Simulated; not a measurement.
A computed series for Si: response to strain

Base system: Si in the diamond structure (space group Fd-3m, No. 227).

```
CELL_PARAMETERS angstrom
      0.00000     2.70105     2.70105
      2.70105     0.00000     2.70105
      2.70105     2.70105     0.00000
ATOMIC_POSITIONS crystal
  Si 0.00000 0.00000 0.00000
  Si 0.25000 0.25000 0.25000
```

Cartesian axes are those of the cell as printed.

Strains are applied to the cell and any free atomic positions relax.

Method: LDA (PAW, without spin-orbit coupling).

Notes on the quantities. energy relative to the base: free energy F.

```csv
uniaxial strain ε_zz (%),energy relative to the base (meV/atom)
0,0.0
0.5,?
1,1.0
1.5,2.2
2,3.9
2.5,6.1
3,8.8
```

### Question
Fit ΔE = Aε² + Bε³ (ε in %) to the rows shown and predict the withheld row.

### Answer
Least squares on the printed values gives A = 0.977 and B ≈ 0 meV/atom (the rounding of the energies hides the size and sign of B; largest residual 0.0 meV/atom); this predicts 0.2 meV/atom, and the run gives 0.2 meV/atom, in agreement.

Stability against distortions was not tested.
